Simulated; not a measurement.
Input:

```yaml
crystal:
  lattice:
    - [2.50580, 0.00000, -0.01679]
    - [-1.25290, 2.17009, 0.00839]
    - [-0.04433, 0.00000, 6.61621]
  atoms:
    - { symbol: B, position: [0.33333, 0.66667, 0.25000] }
    - { symbol: B, position: [0.66667, 0.33333, 0.75000] }
    - { symbol: N, position: [0.33333, 0.66667, 0.75000] }
    - { symbol: N, position: [0.66667, 0.33333, 0.25000] }
```

No spin polarisation.

A single point on BN with a change (tensor shear ε_xz = −0.67 %), its geometry relaxed with PBE-D3(BJ).

Computed with r2SCAN (PAW; 500 eV plane waves; no spin-orbit coupling), earlier PAW set. Settings: 15×15×5 k-points, 0.05 eV Fermi–Dirac smearing.

### Question
Predict the smallest direct gap, gap character and band gap.

### Answer
Smallest direct gap: 5.25 eV
Gap character: indirect, k = (0.267, 1/3, 0) in the run's primitive reciprocal basis → V₂
Band gap: 4.79 eV

Single points use the geometry relaxed with PBE-D3(BJ). The cells carry an imposed strain or load. Stability against distortions was not tested. The cell was made from BN in the h-BN type structure (space group P6_3/mmc, No. 194; layered, stacked along the Cartesian z axis) by this change: tensor shear ε_xz = −0.67 %.
